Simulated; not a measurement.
# Refining one setting for GaSe (R3m, 4 atoms in the cell)

```yaml
crystal:
  lattice:
    - [1.84237, 1.06369, 8.49840]
    - [-1.84237, 1.06369, 8.49840]
    - [0.00000, -2.12738, 8.49840]
  atoms:
    - { symbol: Ga, position: [0.95319, 0.95319, 0.95319] }
    - { symbol: Ga, position: [0.04646, 0.04646, 0.04646] }
    - { symbol: Se, position: [0.24233, 0.24233, 0.24233] }
    - { symbol: Se, position: [0.42403, 0.42403, 0.42403] }
```

Computed with PBE0, default PAW files made with PBE (plane waves).

The starting cell comes from a database of computed structures (which also holds hypothetical and non-ambient phases and stackings), without a prior relaxation at this level. Its lattice was rescaled by a random factor within 2.5 % of one. In the base run, with a pressure of about 5 GPa the cell is away from its equilibrium volume at this level. The program's pressure includes its estimate of the finite-basis (Pulay) stress.

Held fixed: basis.ecutwfc = 30.9 Ry; hamiltonian.xc = pbe0; hamiltonian.pseudopotentials = {kind: paw} (the program's default PAW files); scf.occupations.method = fixed.

One setting was refined from run 1 to run 5; energies are per atom, relative to the last run.

```tsv
run	ΔF (meV/atom)	pressure (GPa)	largest force (eV/Å)	gap (eV)	iterations
1	3716.9	29.61	3.481	5.370	23
2	473.8	8.75	0.545	3.062	21
3	110.9	6.25	0.546	3.518	21
4	23.1	5.30	0.612	3.103	20
5	0.00	5.00	0.623	3.254	19
```

Q: Which keyword was swept?

A: One answer among several that fit: kpoints.mp_grid.grid, over 1 1 1, 2 2 2, 3 3 3, 4 4 4, 5 5 5.

Keys are those of the program.
